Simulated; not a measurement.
Start from ZrS2 in the CdI2 type structure (space group P-3m1, No. 164; a = 3.635 Å, c = 5.720 Å; layered, stacked along the Cartesian z axis).

(Cell as relaxed with PBE-D3(BJ).)

Levels (PAW): PBE-D3(BJ) (420 eV, spin-orbit coupling left out); PBEsol-D3(BJ) (420 eV, no spin-orbit coupling).

Each level relaxes its own structure.

| base | PBE-D3(BJ) | PBEsol-D3(BJ) |
|---|---|---|
| volume per atom | 21.81 Å³ | 20.47 Å³ |
| lattice parameter a | 363.5 pm | 357.8 pm |
| band gap | 0.66 eV | 0.29 eV |

The change: O takes the place of S on all its sites; the structure is relaxed again.

```tsv
quantity	PBE-D3(BJ)	PBEsol-D3(BJ)
band gap	3.97 eV	?
smallest direct gap	4.43 eV	?
c/a ratio	1.410	?
shift of the gap caused by the change	+3.31 eV	?
volume per atom	14.14 Å³	?
```

Task: Predict the PBEsol-D3(BJ) column.

Result: 
- band gap, PBEsol-D3(BJ): 3.92 eV
- smallest direct gap, PBEsol-D3(BJ): 4.34 eV
- c/a ratio, PBEsol-D3(BJ): 1.382
- shift of the gap caused by the change, PBEsol-D3(BJ): +3.63 eV
- volume per atom, PBEsol-D3(BJ): 13.51 Å³

PBE-D3(BJ)'s band gap lies 0.05 eV above PBEsol-D3(BJ)'s; PBE-D3(BJ)'s smallest direct gap lies 0.09 eV above PBEsol-D3(BJ)'s; PBE-D3(BJ)'s c/a ratio lies 0.028 above PBEsol-D3(BJ)'s; PBE-D3(BJ)'s shift of the gap caused by the change lies 0.32 eV below PBEsol-D3(BJ)'s; PBE-D3(BJ)'s volume per atom lies 0.63 Å³ above PBEsol-D3(BJ)'s (4.7 %). Neither level is exact; PBEsol-D3(BJ) is the comparison here, not a measurement.

No phonon test of stability was made. As relaxed here, ZrO2 is a hypothetical phase, not in the database extracts checked. The zero or small gap of ZrS2 can change with the level of theory.
